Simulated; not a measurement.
## MoTe2: stress against strain

MoTe2 (2H layered, P6_3/mmc, 24.170 Å³/atom at rest, c along z) under a strain ε along a direction in the basal plane (axis x), the other axes held. PBE-D3(BJ) in a plane-wave DFT program (PAW, default set), 420 eV, 11×11×3 Γ-centred mesh, Fermi-Dirac smearing 0.05 eV; ions are relaxed within the symmetry of each cell. Stress is positive for a compressed cell.

Here s stands for strain and y for stress xx.

```csv
strain (%),stress xx (GPa)
-3.00,?
-1.20,1.70
-0.60,0.83
0.00,0.00
0.60,-0.79
1.20,-1.52
```

Fit y of the 5 rows that show it with a straight line. Means: s 0, y 0.044. About the means, the sum of products is -4.8360 and the sum of squares of s is 3.6000; the slope is their ratio. Least squares gives y = 0.044 - 1.3433·s. Residuals (row less fit): 0.044, -0.020, -0.044, -0.028, 0.048; standard error 0.050 (degrees of freedom: 3). The slope gives the elastic constant C11 = 134 ± 3 GPa.

Q: Predict the withheld y at s = -3.00 from the fit, and compare with the calculation.

A: y = 0.044 - 1.3433 × (-3.0) = 4.074 GPa. The calculation gives 4.62 GPa, 0.546 GPa above the prediction (8.9 % of the range of y in the table). The row lies outside the fitted rows, so this is an extrapolation. From the scatter of the fitted rows alone, a prediction at this place has a standard error of 0.095 GPa, so the miss is 5.7 times that.

One order more, fitted to all 11 runs of the series, follows each within 0.02, so the miss is the next term of a smooth law. Rows are the converged runs of the series near zero and its far end; series whose fitted rows scatter by over a few per cent of the range, as at a crossing or softening among them, aren't shown in this form. Most that stay on the fit to the last digits aren't either.
